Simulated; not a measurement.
A run: ZrSe2 with a change (uniaxial strain ε_zz = −1.48 %); Kohn–Sham DFT with the PBEsol-D3(BJ) functional, run with PAW and 420 eV plane waves, scalar-relativistic without spin-orbit coupling, earlier PAW set.

Input:

Input:
```yaml
crystal:
  lattice:
    - [3.6599706962, 0, 0]
    - [-1.8299853481, 3.1696276, 0]
    - [0, 0, 5.7544672376]
  atoms:
    - { symbol: Zr, position: [0, 0, 0] }
    - { symbol: Se, position: [0.3333333333, 0.6666666667, 0.2753836225] }
    - { symbol: Se, position: [0.6666666667, 0.3333333333, 0.7246163775] }
basis: { ecutwfc: 420, ecutrho_ratio: 4, xc_grid: 2, fft_grid_basis: typed }
kpoints: { mp_grid: { grid: [18, 18, 10] } }
hamiltonian:
  xc: pbesol
  dispersion: d3bj
  pseudopotentials: { paw: { folder: ./paw }, kind: paw }
scf: { occupations: { method: fermi_dirac, width: 0.1 }, convergence: { dr2_threshold: 0.0000000003 } }
relax: { f_tol: 0.005, max_steps: 50 }
output: { forces: true, stress: true }
checkpoint: { write: state.ck, write_every: 1000 }
```

Output (explanatory and most iteration lines left out):

```
Relaxation: its limit of steps is 50 (relax.max_steps)
Pseudopotential: Zr, paw, valence charge 12
Pseudopotential: Se, paw, valence charge 16
Crystal: 3 atoms, lattice volume = 66.756 Å³
Basis set: ecut = 420 eV, 1303 PW (Γ), exchange–correlation on 50×50×80 points (8 copies of the dense FFT grid, shifted against one another)
Bands: 27, of which v1, the nominal top of the filled ones, is band 22 counted from 1 (21 counted from 0)
Symmetry: 12 space group operations
Space group: P-3m1 (ITA 164), of the structure as read, at distance tolerance 4.1e-5 Å
k-points: 330 of 3240
Functional: x = pbesol(κ = 0.804, μ = 0.12345679012345678), c = pbesol(β = 0.046)
SCF iter   1: F=—  HF=-14986.167346 eV  |F-HF|=—  |Δ(HF+E_count)|=         —  Δρ=9.81e-2  dr2=2.59e1  ethr=3.10e-3  ⟨swp⟩=5.7  Hψ=37546  notcnv=0
SCF iter   2: F=—  HF=-14983.962054 eV  |F-HF|=—  |Δ(HF+E_count)|=    2.21e0  Δρ=5.81e-2  dr2=1.03e1  ethr=3.10e-3  ⟨swp⟩=2.8  Hψ=14045  notcnv=0
SCF 1 converged in 12 iterations: F = -14982.312042 eV  dr2 = 2.13e-10
relax step   1: F+E_penalty+E_count = -14982.31204217 eV  Δ(F+E_penalty+E_count) = +0.000e0 eV  max|allowed force component| = 2.090e-1 eV/Å  Δτ_max = 0.0000 Å  (12 SCF iters, accepted)
Crystal: 3 atoms, lattice volume = 66.756 Å³
SCF iter   1: F=—  HF=-14982.302735 eV  |F-HF|=—  |Δ(HF+E_count)|=         —  Δρ=4.54e-3  dr2=1.07e-2  ethr=2.25e-5  ⟨swp⟩=1.2  Hψ=32030  notcnv=0
SCF iter   2: F=—  HF=-14982.300092 eV  |F-HF|=—  |Δ(HF+E_count)|=   2.64e-3  Δρ=2.22e-3  dr2=2.94e-3  ethr=2.25e-5  ⟨swp⟩=2.0  Hψ=13232  notcnv=0
SCF 2 converged in 10 iterations: F = -14982.299437 eV  dr2 = 1.46e-11
relax step   2: F+E_penalty+E_count = -14982.29943673 eV  Δ(F+E_penalty+E_count) = +1.261e-2 eV  max|allowed force component| = 4.440e-1 eV/Å  Δτ_max = 0.0529 Å  (10 SCF iters, rejected (line search))
Crystal: 3 atoms, lattice volume = 66.756 Å³
SCF iter   1: F=—  HF=-14982.317077 eV  |F-HF|=—  |Δ(HF+E_count)|=         —  Δρ=3.17e-3  dr2=5.35e-3  ethr=1.18e-4  ⟨swp⟩=3.8  Hψ=19930  notcnv=0
SCF iter   2: F=—  HF=-14982.315833 eV  |F-HF|=—  |Δ(HF+E_count)|=   1.24e-3  Δρ=1.55e-3  dr2=1.39e-3  ethr=1.22e-5  ⟨swp⟩=1.0  Hψ=11554  notcnv=0
SCF 3 converged in 10 iterations: F = -14982.315532 eV  dr2 = 1.56e-11
relax step   3: F+E_penalty+E_count = -14982.31553170 eV  Δ(F+E_penalty+E_count) = -3.490e-3 eV  max|allowed force component| = 8.581e-3 eV/Å  Δτ_max = 0.0161 Å  (10 SCF iters, accepted)
Crystal: 3 atoms, lattice volume = 66.756 Å³
SCF iter   1: F=—  HF=-14982.315537 eV  |F-HF|=—  |Δ(HF+E_count)|=         —  Δρ=6.01e-5  dr2=1.79e-6  ethr=4.39e-8  ⟨swp⟩=2.1  Hψ=16492  notcnv=0
SCF iter   2: F=—  HF=-14982.315538 eV  |F-HF|=—  |Δ(HF+E_count)|=   1.03e-6  Δρ=2.95e-5  dr2=5.07e-7  ethr=4.07e-9  ⟨swp⟩=1.0  Hψ=11554  notcnv=0
SCF 4 converged in 6 iterations: F = -14982.315538 eV  dr2 = 8.55e-11
relax step   4: F+E_penalty+E_count = -14982.31553763 eV  Δ(F+E_penalty+E_count) = -5.930e-6 eV  max|allowed force component| = 1.052e-4 eV/Å  Δτ_max = 0.0007 Å  (6 SCF iters, accepted)
SCF converged after 6 iterations
Free energy (F): -14982.315538 eV
Internal energy: -14982.300334 eV  (E = F + TS)
E sigma→0 (E₀):  -14982.307936 eV
Entropy (-TS):   -0.015203 eV (-5.068 meV/atom)
Fermi energy:    10.655505 eV
  E_disp       = -1.259022  (pairwise vdW)
--- Forces (eV/Å), atoms counted from 1 ---
  atom   1  Zr     0.00000000    -0.00000000     0.00000000
  atom   2  Se     0.00000000     0.00000000    -0.00010519
  atom   3  Se     0.00000000    -0.00000000     0.00010519
--- Stress (GPa, compression-positive) ---
        0.283382       0.000000       0.000000
        0.000000       0.283382      -0.000000
        0.000000      -0.000000       1.359699
  P = ⅓ Tr σ = 0.6422 GPa (6.422 kbar)
--- Relaxed structure (4 steps of the walk, 3 accepted, 0 SCFs on fresh bases) ---
  atoms:
    - { symbol: Zr, position: [-2.030187900135271e-35, 1.0548962836088178e-36, 1.5688327418613245e-35] }
    - { symbol: Se, position: [0.33333333333333326, 0.6666666666666665, 0.2782964694962105] }
    - { symbol: Se, position: [0.6666666666666665, 0.33333333333333326, 0.7217035305037897] }
```

Whether these cells are dynamically stable was not tested. The final runs are not spin-polarised. The cell was made from ZrSe2 in the CdI2 type structure (space group P-3m1, No. 164; layered, stacked along the Cartesian z axis) by this change: uniaxial strain ε_zz = −1.48 %.
